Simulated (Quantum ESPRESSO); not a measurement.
# Convergence study of the k-point mesh for GaAs (R3m, 2 atoms in the cell)

```xyz
2
Lattice="2.0076 -1.1591 3.2783 0.0000 2.3181 3.2783 -2.0076 -1.1591 3.2783" Properties=species:S:1:pos:R:3 pbc="T T T"
Ga     0.0000     0.0000     0.0500
As     0.0000     0.0000     2.4588
```

Computed with PBEsol, PseudoDojo standard norm-conserving (PBESOL) pseudopotentials (plane waves; Quantum ESPRESSO 7.5).

Base settings: ecutwfc = 85 Ry; occupations = smearing; smearing = fd; degauss = 0.00147 Ry; potentials = {Ga: Ga.upf, As: As.upf}; K_POINTS = automatic 5 5 5 0 0 0; conv_thr = 1e-10 Ry; mixing_beta = 0.7.

Only quantities that move along the ladder and can be compared are tabulated.

The count of work is k-points × plane waves × bands × iterations; it is no time. Core times come from one kind of shared machine, to one figure; runs under 30 s give none.

The starting cell has typed, rounded lattice constants, without a prior relaxation at this level. Its lattice was rescaled by up to half a per cent. One atom was moved a little off its site on purpose.

```csv
K_POINTS,free energy less the last step's (meV/atom),pressure (GPa),largest difference of a force vector from the last step's (eV/Å),gap on the mesh (eV),count of work / last,core time / last (rough)
automatic 2 2 2 0 0 0,1234.62,5.27,0.049,0.167,0.0076,–
automatic 3 3 3 0 0 0,299.98,0.61,0.023,0.222,0.010,–
automatic 4 4 4 0 0 0,93.02,-0.30,0.011,0.242,0.023,–
automatic 5 5 5 0 0 0,33.48,-0.52,0.005,0.251,0.033,–
automatic 6 6 6 0 0 0,13.49,-0.57,0.003,0.255,0.055,0.07
automatic 7 7 7 0 0 0,5.94,-0.56,0.002,0.257,0.076,0.06
automatic 9 9 9 0 0 0,1.41,-0.54,0.001,0.259,0.15,0.1
automatic 11 11 11 0 0 0,0.41,-0.53,0.000,0.259,0.25,0.2
automatic 13 13 13 0 0 0,0.13,-0.52,0.000,0.259,0.40,0.3
automatic 14 14 14 0 0 0,0.08,-0.52,0.000,0.260,0.50,0.4
automatic 18 18 18 0 0 0,0.00,-0.52,0.000,0.260,1.0,1
```

Coarsest K_POINTS that holds the pressure within 0.1 GPa of the last step, with all finer ones: automatic 5 5 5 0 0 0, at 0.033 of the last step's count of work; the step before is off by 0.21 GPa.

Coarsest K_POINTS that holds the forces within 0.02 eV/Å of the last step, with all finer ones: automatic 4 4 4 0 0 0, at 0.023 of the last step's count of work; the step before is off by 0.023 eV/Å.

Coarsest K_POINTS that holds the free energy within 5 meV/atom of the last step, with all finer ones: automatic 9 9 9 0 0 0, at 0.15 of the last step's count of work and about 0.1 of the last step's time; the step before is off by 5.9 meV/atom.
